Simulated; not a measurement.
Start of a relaxation of Zn(Se,O) alloy cell Zn16O3Se13 (zinc blende start), prepared with a machine-learned potential:

```
CELL_PARAMETERS angstrom
     -5.52151     5.50942     5.51456
      5.52151    -5.50942     5.51456
      5.52281     5.51072    -5.51456
ATOMIC_POSITIONS crystal
  Zn 0.95106 0.24600 0.74171
  Zn 0.99279 0.49151 0.49086
  Zn 0.04980 0.78908 0.29436
  Zn 0.24472 0.00544 0.70564
  Zn 0.03850 0.03328 0.03274
  Zn 0.25100 0.21454 0.46580
  Zn 0.25429 0.45935 0.25829
  Zn 0.50620 0.74604 0.75018
  Zn 0.25252 0.75094 0.00360
  Zn 0.49874 0.03521 0.53420
  Zn 0.46038 0.24560 0.24018
  Zn 0.75542 0.47020 0.75982
  Zn 0.49734 0.49891 0.99640
  Zn 0.75065 0.75192 0.50914
  Zn 0.74586 0.00602 0.24982
  Zn 0.75054 0.25576 0.96726
  Se 0.23301 0.48301 0.00000
  Se 0.24907 0.75954 0.74440
  O  0.26517 0.01517 0.50000
  Se 0.49325 0.23863 0.98809
  O  0.25037 0.24118 0.25654
  Se 0.49233 0.47797 0.73042
  Se 0.48844 0.75621 0.49135
  Se 0.76333 0.01333 0.00000
  Se 0.49755 0.01192 0.26958
  O  0.73464 0.24383 0.74346
  Se 0.73599 0.48599 0.50000
  Se 0.00054 0.75516 0.01191
  Se 0.76515 0.75468 0.25561
  Se 0.00895 0.01604 0.75849
  Se 0.01487 0.24709 0.50865
  Se 0.00755 0.50045 0.24151
```

These are PBE (plane waves to 420 eV, PAW) values and carry that method's errors. No spin–orbit coupling. Its k-point mesh 3×3×3, Fermi–Dirac width 0.01 eV.

Held fixed: nothing of the cell; free forces relaxed under 0.03 eV/Å.

What does it relax into, and how much energy is released?

The energy falls by 0.101 eV, and the end has space group C2, which the start had and the run cannot lower.

```
CELL_PARAMETERS angstrom
     -5.52271     5.48002     5.54461
      5.52271    -5.48002     5.54461
      5.52054     5.47784    -5.54461
ATOMIC_POSITIONS crystal
  Zn 0.95399 0.24425 0.74431
  Zn 0.99507 0.49198 0.49155
  Zn 0.05074 0.78947 0.29092
  Zn 0.24855 0.00982 0.70908
  Zn 0.03713 0.03198 0.03193
  Zn 0.24914 0.21596 0.46726
  Zn 0.24994 0.45968 0.25569
  Zn 0.50526 0.74607 0.74953
  Zn 0.25117 0.75026 0.00379
  Zn 0.49870 0.03188 0.53274
  Zn 0.46315 0.24731 0.24440
  Zn 0.75292 0.46876 0.75560
  Zn 0.49647 0.49738 0.99621
  Zn 0.75043 0.75352 0.50845
  Zn 0.74654 0.00573 0.25047
  Zn 0.75005 0.25520 0.96807
  Se 0.23751 0.48751 0.00000
  Se 0.24949 0.75720 0.74501
  O  0.26238 0.01238 0.50000
  Se 0.49582 0.24237 0.99075
  O  0.24986 0.24207 0.25419
  Se 0.49456 0.47962 0.73406
  Se 0.49139 0.75354 0.49517
  Se 0.76147 0.01147 0.00000
  Se 0.49556 0.01050 0.26594
  O  0.73788 0.24567 0.74581
  Se 0.73993 0.48993 0.50000
  Se 0.00162 0.75508 0.00925
  Se 0.76219 0.75448 0.25499
  Se 0.00730 0.01183 0.75640
  Se 0.00837 0.24622 0.50483
  Se 0.00544 0.50090 0.24360
```
